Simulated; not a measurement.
## How the equilibrium lattice constant a of BaF2 (model structure, started from the HfO2 type, Fm-3m, No. 225, 12 atoms in the cell) moves with the method

No measured value is used here.

```json
[
 {"level (code)": "LDA", "value (Å)": "6.045"},
 {"level (code)": "r²SCAN", "value (Å)": "6.194"},
 {"level (code)": "r²SCAN+rVV10", "value (Å)": "6.163"}
]
```

Cutoffs differ between the levels. The program's density-functional and Hartree–Fock values are scalar-relativistic unless marked +SOC, with PAW data made under PBE.

A model structure was made by putting elements into a prototype or built by hand; here it ended with the formula and space group of a phase in our tables.

The program is an electronic-structure code.
